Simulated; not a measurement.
The (110) surface of zinc-blende GaAs in its 1x1 cell (cut with top plane As + Ga, bottom plane As + Ga), outermost plane spacing 2.03 Å in the ideal cut

These are PBE (plane waves to 420 eV, PAW) values and carry that method's errors.

Slab: 8 atoms, As4Ga4, 6.1 Å thick at the start (thin: gaps and levels are the slab's own); k 6x5x1, smearing 0.025 eV, dipole-corrected; all atoms relaxed; symmetry of the start imposed; no spin, no spin-orbit, no U.

* **surface energy (mean of both faces)**: 0.55 J/m²
* **surface energy before relaxation**: 0.98 J/m²
* **ionisation potential (bulk valence edge below the top vacuum level)**: 4.59 eV
* **electron affinity (the ionisation potential less the bulk band gap)**: 4.43 eV
* **energy released by relaxation**: 1.24 eV
* **cost**: about 2.6 core-minutes (a rough figure)
